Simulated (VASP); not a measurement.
InAs: energy against volume

InAs (zinc blende, F-43m, 28.236 Å³/atom and stress up to 0.02 GPa in the relaxed cell, cube axes along x, y and z) under an equal strain ε along all three axes. PBEsol in VASP (plane waves, PAW), 480 eV, 10×10×10 Γ-centred mesh, Methfessel-Paxton smearing 0.10 eV; ions are relaxed, or left where forces stay under 0.02 eV/Å, within the symmetry of each cell.

Here V stands for volume and E for E less E0.

| volume (Å³/atom) | E less E0 (meV/atom) | pressure (GPa) |
|---|---|---|
| 26.575 | 19.49 | 3.92 |
| 26.984 | 10.83 | 2.83 |
| 27.397 | 4.79 | 1.82 |
| 27.814 | 1.23 | 0.88 |
| 28.236 | 0.00 | 0.02 |
| 28.661 | 0.98 | -0.79 |
| 29.091 | 4.06 | -1.54 |
| 29.526 | 9.11 | -2.23 |
| 29.964 | 16.02 | -2.87 |
| 30.854 | ? | ? |

Taking the third-order Birch-Murnaghan form, a cubic in V^(-2/3) for E over the 9 complete rows: With u = V^(-2/3) - 0.1079, the rows have u = 0.0043926, 0.0032550, 0.0021351, 0.0010326, -0.0000555, -0.0011243, -0.0021791, -0.0032200, -0.0042426. Least squares gives E = 0.008 + 196.7·u + 950144·u² + 3360687·u³. Residuals (row less fit): 0.000, -0.001, -0.002, 0.002, 0.000, -0.003, 0.004, -0.004, 0.001; standard error 0.003 (degrees of freedom: 5). Its minimum lies at u = -0.0001036, so V0 = (0.1077964)^(-3/2) = 28.25. There d²E/du² = 1898000 and d³E/du³ = 2.016e7, so B0 = (4/9) × 28.25^(-7/3) × 1898000 × 0.160218 = 55.6 GPa (the last factor turns the table's units into GPa).

Q: What does the fit predict for E at V = 30.854, and how far is the calculated value from it?

A: u = -0.0062457, so E = 0.008 + 196.7 × (-0.0062457) + 950144 × (-0.0062457)² + 3360687 × (-0.0062457)³ = 35.025 meV/atom. The calculation gives 35.03 meV/atom, 0.005 meV/atom above the prediction (0.0 % of the range of E in the table). The row lies outside the fitted rows, so this is an extrapolation. The scatter of the fitted rows lies at the last printed digit.

This level leaves no gap over 0.05 eV at strain -2.00, -1.50, -1.00, -0.50, 0.00, 0.50, 1.00, 1.50, 2.00, 3.00 %. Other structures, which can take over under pressure, weren't tried. The same form fitted to the pressure column gives B0' = 4.7. Rows are the converged runs of the series near zero and its far end; series whose fitted rows scatter by over a few per cent of the range, as at a crossing or softening among them, aren't shown in this form.
